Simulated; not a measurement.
Starting geometry of a relaxation of a model of amorphous carbon (C80), as a machine-learned potential (CHGNet) left it. It is a model cell: composition and starting density were chosen by hand, and all elements were melted together.

```
C
1.0
    8.84032     0.00000     0.00000
    0.00000     8.84032     0.00000
    0.00000     0.00000     8.84032
C
80
Cartesian
  5.06211   2.46017   3.34259
  4.73862   4.75524   3.13876
  6.16592   2.76921   6.92613
  8.16141   7.37721   5.67962
  0.28405   2.56590   4.13819
  2.35434   6.43787   3.08796
  7.91833   3.32611   4.74207
  1.77769   4.42993   7.03901
  4.79723   5.57543   2.03663
  6.96923   4.12596   4.13009
  5.31775   0.53571   7.69605
  4.65463   1.69502   5.65823
  6.00643   5.06338   7.67137
  4.18532   8.54715   7.55318
  8.66984   2.08584   1.72998
  1.64301   3.34546   1.98913
  7.95789   6.76134   2.29561
  7.52842   1.29359   1.71617
  3.06251   5.11099   6.52489
  2.35366   7.80822   3.34034
  1.14614   6.64545   0.91770
  7.89954   5.92058   5.60496
  2.38371   2.22248   5.46621
  1.18546   7.92294   0.07912
  0.58775   5.58700   0.13396
  3.96589   2.33440   2.39010
  3.50860   6.22380   7.43711
  0.56492   0.55358   5.59634
  3.67239   2.69703   5.91237
  5.91234   5.76661   1.17254
  6.93473   0.57638   2.76366
  3.85905   1.22470   1.51908
  7.64954   7.84407   4.44300
  1.04516   8.27433   7.57906
  8.73154   1.12564   4.53851
  3.38929   4.32687   3.45271
  8.30360   3.59479   6.20010
  3.91702   7.37984   6.77155
  2.37181   6.19115   1.69631
  7.91071   2.20646   8.39556
  0.61145   2.68378   2.67501
  0.35630   7.29894   2.04125
  3.54339   8.13513   4.18432
  5.35207   5.67103   8.70509
  1.40144   3.06722   5.01707
  2.75036   5.45782   3.97493
  5.85042   0.68415   0.15837
  7.28435   6.04342   1.24152
  1.80250   1.05431   6.06055
  3.97311   5.89222   8.69646
  3.52741   7.24365   5.36216
  3.58495   5.88398   1.21391
  5.40861   3.98617   6.88345
  2.85510   0.73518   0.63948
  4.04270   3.91218   6.46568
  1.18232   3.48285   0.52861
  5.61028   0.11093   2.58784
  7.99578   4.97899   6.56787
  5.06511   0.44701   1.34576
  7.54068   2.72149   7.19201
  7.03478   1.34916   0.37758
  7.73387   0.32968   3.94881
  3.15777   0.49303   8.11894
  1.74696   8.80597   1.02596
  4.73093   0.09333   3.78890
  4.95891   1.35558   4.32338
  3.02916   5.95387   5.23288
  1.37747   4.54795   8.39878
  2.96644   3.38078   2.53608
  0.16074   8.21924   6.39288
  5.47822   1.54829   6.78106
  7.30147   5.56815   4.36629
  0.13334   2.59743   0.42975
  5.68022   3.75576   3.52806
  7.32825   6.74703   3.58310
  2.02660   0.41786   7.28341
  8.03039   5.66108   0.09041
  0.97494   3.74313   6.15039
  1.34986   8.31622   2.37447
  7.39360   5.16230   7.80155
```

The numbers are results of PBE-D3(BJ), scalar-relativistic without spin-orbit coupling (plane waves to 420 eV, PAW), not measurements. Sampling: one k-point at (1/4, 1/4, 1/4); Fermi-Dirac width 0.05 eV; no spin polarisation. One k-point is coarse where levels lie close to the Fermi energy, as here: forces can move by some tenths of an eV/Å on a denser mesh. The cell may change its volume and shape.

Bonds are counted up to C-C 1.80 Å.

Question: What does the relaxation do?

Answer: The energy falls by 75 meV/atom in 33 steps, and the largest force component goes from 2.84 to 0.028 eV/Å. Self-consistency was reached. The volume changes by +4.7 %, to 723.3 Å³ (the energy change holds a step of up to some meV/atom where a fresh plane-wave basis is taken at the new cell). Stress components of up to 0.0 GPa stay. Mean coordination at one set of cut-offs (metal atoms count anions alone where O, N, F or Cl are present): C 3.05 to 3.08.

Question: Which 6 atoms move most, and how (Å, apart from the cell's own change and a common shift)?

Answer: 
| atom | dx | dy | dz |
|---|---|---|---|
| C24 | -0.54 | 0.41 | 0.29 |
| C14 | -0.14 | 0.44 | -0.43 |
| C34 | -0.43 | 0.15 | 0.21 |
| C21 | 0.15 | -0.40 | 0.19 |
| C12 | -0.22 | -0.23 | 0.29 |
| C42 | 0.11 | 0.02 | -0.38 |
